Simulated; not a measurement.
Given:

```xyz
2
Lattice="0.0000 3.5976 3.5976 3.5976 0.0000 3.5976 3.5976 3.5976 0.0000" Properties=species:S:1:pos:R:3 pbc="T T T"
Cs     0.0000     0.0000     0.0000
Br     3.5976     3.5976     3.5976
```

Computed with PBEsol with spin-orbit coupling, rigid bands (plane waves, PAW). Condition of this run: spin-orbit coupling switched on. Cell: cell and atoms relaxed with PBEsol.

Q: Predict the hole conductivity mass (n e² τ/σ) at 300 K, by direction if it differs.

A: 2.1 mₑ.

Q: What conductivity effective mass do dilute electrons have at 300 K?

A: 0.38 mₑ.

Q: And the band gap?

A: 4.16 eV at this level; semilocal functionals usually fall short of the measured gap.

Rigid bands, one relaxation time for all states, no polarons.

CsBr (Fm-3m) is not the form stable at room temperature and pressure; it is a metastable, high-pressure, high- or low-temperature or hypothetical form.
